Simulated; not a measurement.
# A computed series for KBr: response to strain

Base system: KBr in the rock salt structure (space group Fm-3m, No. 225).

```
KBr
1.0
    0.00000     3.35273     3.35273
    3.35273     0.00000     3.35273
    3.35273     3.35273     0.00000
K Br
1 1
Direct
  0.00000   0.00000   0.00000
  0.50000   0.50000   0.50000
```

Cartesian axes are those of the cell as printed.

Strains are applied to the cell and any free atomic positions relax; under biaxial strain the out-of-plane vector relaxes too.

Method: PBE (plane waves to 420 eV, PAW, no SOC).

```tsv
change	out-of-plane strain	electron mass	band gap
base	–	0.39 mₑ (at Γ)	4.31 eV
biaxial strain −3.00 %, plane normal [001], relaxed out of plane	+1.04 %	0.36 mₑ out of plane, 0.39 mₑ in plane (at Γ)	4.43 eV
biaxial strain −2.50 %, plane normal [001], relaxed out of plane	+0.86 %	0.37 mₑ out of plane, 0.39 mₑ in plane (at Γ)	4.41 eV
biaxial strain −2.00 %, plane normal [001], relaxed out of plane	+0.69 %	–	4.39 eV
biaxial strain −1.00 %, plane normal [001], relaxed out of plane	+0.34 %	0.38 mₑ (at Γ)	4.35 eV
biaxial strain −0.50 %, plane normal [001], relaxed out of plane	+0.17 %	0.39 mₑ (at Γ)	4.33 eV
biaxial strain +0.50 %, plane normal [001], relaxed out of plane	-0.16 %	0.39 mₑ (at Γ)	4.29 eV
biaxial strain +1.00 %, plane normal [001], relaxed out of plane	-0.33 %	0.39 mₑ (at Γ)	4.27 eV
biaxial strain +1.50 %, plane normal [001], relaxed out of plane	[?]	0.39 mₑ (at Γ)	[?]
biaxial strain +2.00 %, plane normal [001], relaxed out of plane	-0.65 %	–	4.23 eV
```

Question: Complete the table.

Answer: 
- biaxial strain +1.50 %, plane normal [001], relaxed out of plane, out-of-plane strain: -0.49 %
- biaxial strain +1.50 %, plane normal [001], relaxed out of plane, band gap: 4.25 eV

Masses are band curvatures over ±0.01 Å⁻¹ around the edge. Stability against distortions was not tested.

The program is a quantum-chemistry and plane-wave code.
